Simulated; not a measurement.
## Ca: response to strain

Consider Ca in the fcc (Cu type) structure (space group Fm-3m, No. 225; a = 5.4558 Å; relaxed with 0.1 eV smearing). Axes: x, y, z lie along the cube axes.

Strains are applied to the cell and any free atomic positions relax.

Computed with PBEsol (plane waves to 420 eV, PAW, no spin-orbit coupling).

Notes on the quantities. energy relative to the base: free energy F.

| change | energy relative to the base | volume per atom |
|---|---|---|
| base | 0 meV/atom | 40.60 Å³ |
| tensor shear ε_xy = +0.57 % | +0.3 meV/atom | 40.60 Å³ |
| tensor shear ε_xy = +2.00 % | +3.3 meV/atom | 40.58 Å³ |
| tensor shear ε_xy = +1.43 % | +1.7 meV/atom | 40.59 Å³ |
| tensor shear ε_xy = +1.71 % | +2.4 meV/atom | 40.59 Å³ |
| tensor shear ε_xy = +0.29 % | +0.1 meV/atom | 40.60 Å³ |
| tensor shear ε_xy = +1.14 % | +1.1 meV/atom | 40.59 Å³ |
| tensor shear ε_xy = +0.86 % | +0.6 meV/atom | 40.60 Å³ |

Stability against distortions was not tested.

The program is a first-principles code.
